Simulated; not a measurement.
**CsSnBr3, response to strain**

Base system: CsSnBr3 in the cubic perovskite structure (space group Pm-3m, No. 221; a = 5.896 Å). Axes: x, y, z lie along the cube axes.

Strains are applied to the cell and any free atomic positions relax; under biaxial strain the out-of-plane vector relaxes too; under stress the whole cell relaxes.

Computed with PBE, PAW, 420 eV (scalar-relativistic without spin-orbit coupling), earlier PAW set.

Notes on the quantities. energy relative to the base: free energy F.

```tsv
variant	band gap	gap character	energy relative to the base	pressure	shortest interatomic distance
base	0.65 eV	–	0 meV/atom	0.00 GPa	2.948 Å
biaxial strain −3.18 %, plane normal [110], relaxed out of plane	0.31 eV	direct at T	+9.1 meV/atom	0.79 GPa	2.854 Å
biaxial strain +1.87 %, plane normal [110], relaxed out of plane	0.68 eV	direct at T	+2.7 meV/atom	-0.36 GPa	2.951 Å
isotropic strain −4.54 %	zero	–	+54 meV/atom	3.7 GPa	2.814 Å
uniaxial strain ε_xx = −1.06 %	0.58 eV	direct at A	+0.6 meV/atom	0.22 GPa	2.917 Å
uniaxial strain ε_xx = +3.76 %	0.68 eV	direct at A	+6.7 meV/atom	-0.60 GPa	2.948 Å
uniaxial stress, 2 GPa compression along x	0.39 eV	direct at A	+9.3 meV/atom	–	2.833 Å
tensor shear ε_yz = +3.89 %	0.56 eV	direct at T	+4.0 meV/atom	0.02 GPa	2.948 Å
tensor shear ε_xz = +1.52 %	0.61 eV	direct at T	+0.6 meV/atom	0.00 GPa	2.948 Å
```

A case with no gap was solved on a k-mesh chosen for an insulator, which is coarse for it. Stability under load was not tested beyond the relaxation. All final runs are without spin polarisation. Many cubic perovskites are stable only at high temperature; tilts and polar distortions were not tested. The zero or small gap of CsSnBr3 under isotropic strain −4.54 % can change with the level of theory. k-point labels follow each cell's own Brillouin zone.
